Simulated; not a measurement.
**Hf: uniaxial strain ε_xx = −1.00 %**

Base system: Hf in the hcp (Mg type) structure (space group P6_3/mmc, No. 194; a = 3.204 Å, c = 5.073 Å; relaxed with 0.1 eV smearing). Axes: x lies along a and z along c of the hexagonal cell.

One thing is altered: uniaxial strain ε_xx = −1.00 %, all other strain components held at zero; the atoms relax in the strained cell.

Calculations: unnamed code, PBE, PAW, cutoff 420 eV, without spin-orbit coupling. Settings: 21×21×12 k-points, 0.1 eV Fermi–Dirac smearing.

- Volume per atom = 22.32 Å³ (base 22.55 Å³)
- Energy relative to the base (free energy F) = +1.3 meV/atom
- Pressure (mean of the normal stresses, compression positive) = 1.1 GPa (base 0.0 GPa)
- Band gap = zero (base zero)
- Stress (xx, yy, zz, yz, xz, xy; compression positive) = (1.8, 0.7, 0.7, 0.0, 0.0, 0.0) GPa

Stability against distortions was not tested. The final runs are not spin-polarised.
